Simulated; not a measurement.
A user runs the program on a (001) slab of CdSe (cut from a parent of space group no. 186; 8 atoms in the cell) and asks whether the run is sound. The aim is a self-consistent single point with DFT, PBE, plane waves, PAW files.

Cell that was meant: a = 4.3147 Å, b = 4.3147 Å, c = 25.6144 Å, α = 90.00°, β = 90.00°, γ = 120.00°.

Part of the input:

Input:
```yaml
scf:
  occupations:
    method: gaussian
    width: 0.0735 Ry
output:
  forces: true
  eigenvalues: true
```

The program printed (abridged):

```
   [... lines left out ...]
Bands: 101, of which v1, the nominal top of the filled ones, is band 72 counted from 1 (71 counted from 0)
Symmetry: 6 space group operations
Space group: P3m1 (ITA 156), of the structure as read, at distance tolerance 7.4e-5 Å
k-points: 12 of 81 (time reversal used)
Initial density: superposition of atomic densities (neutral atoms: chi_scale 0, normalization atom)
Initial wavefunctions: pseudopotential atomic-orbital guess
Eigensolver: davidson
Functional: x = pbe(κ = 0.804, μ = 0.2195149727645171), c = pbe(β = 0.06672455060314922)
SCF iter   1: F=—  HF=-54900.574066 eV  |F-HF|=—  |Δ(HF+E_count)|=         —  Δρ=2.49e-2  dr2=1.13e1  ethr=3.10e-3  p=-0.000 e·Å  D=-1.74e-6 V/Å  ΔV_dip=0.00 eV  dr2_dipole=7.09e0  V_vac-E_F(+/−)=5.09/5.09 eV  ⟨swp⟩=8.3  Hψ=5129  notcnv=0
all-band conjugate gradients solve this SCF's bands
efield: sawtooth ramp at fractional position 0.9500 (placed from the atoms, in the widest stretch of the axis that holds none …
   [... lines left out ...]
WARN: efield: at this solve's end the planar-averaged density reaches 2.82e-5 e/Å³ inside the ramp window [0.9110, 0.0890] (bound 1e-5 e/Å³), and -1.27e-5 e/Å³ …
SCF 1 converged in 12 iterations: F = -54898.467951 eV  dr2 = 3.78e-8
Free energy (F): -54898.467951 eV
Internal energy: -54897.529220 eV  (E = F + TS)
E sigma→0 (E₀):  -54897.998585 eV
Entropy (-TS):   -0.938731 eV (-117.341 meV/atom)
Fermi energy:    2.307952 eV
Dipole field:    D = -0.091823 V/Å  (p = -0.209560 e·Å, saw-weighted, corrected)
Work function:   Φ+ = 5.8385 eV   Φ− = 3.4861 eV
Levels:          The Fermi level and band energies are counted from a zero that moves with the ramp; work functions are not
Vacuum region:   at the solve's end the planar-averaged density reaches 2.82e-5 e/Å³ inside the ramp window [0.9110, 0.0890] (bound 1e-5 e/Å³), and -1.27e-5 …
--- Forces (eV/Å), atoms counted from 1 ---
   [... lines left out ...]
  atom   3  Cd    -0.00000000    -0.00000000     0.14788539
  atom   4  Cd     0.00000000     0.00000000     0.08801515
  atom   5  Se    -0.00000000    -0.00000000    -0.16790879
  atom   6  Se    -0.00000000    -0.00000000    -0.32920912
  atom   7  Se    -0.00000000    -0.00000000    -0.21059458
  atom   8  Se     0.00000000     0.00000000     0.00729842
```

### Question
Is anything amiss in this input, and did it matter?

### Answer
The run is not sound. The fault is a smearing width that is far too large. A width of many tenths of an electronvolt moves electrons far across the Fermi level or the gap, and the free energy and its derivatives carry a large smearing term. To fix it, use a width small against the gap or band features. The run converged in 12 iterations without an error; against the sound input the free energy drops by 74.5 meV/atom and the largest force goes from 0.671 to 0.329 eV/Å.

The sound input it was made from differs as follows (other fixes are possible):
```diff
-    width: 0.0735 Ry
+    width: 0.01 Ry
```

With that input, the run converged in 23 iterations: free energy E − TS (on the zero of these files) -54897.8716 eV; Fermi level (on the code's own zero) 2.16 eV; largest force (vector length) 0.671 eV/Å (DFT, PBE, plane waves, PAW files).

On the sound input: the starting cell was generated: these elements placed on a structure prototype, without a prior relaxation; it need not be a known phase or ordering of this composition. The slab is cut from that crystal, and its faces are unrelaxed. Its lattice was rescaled in the plane by a random factor within 2.5 % of one. Spin polarisation is off, though cut faces can carry moments; the slab shows no gap.
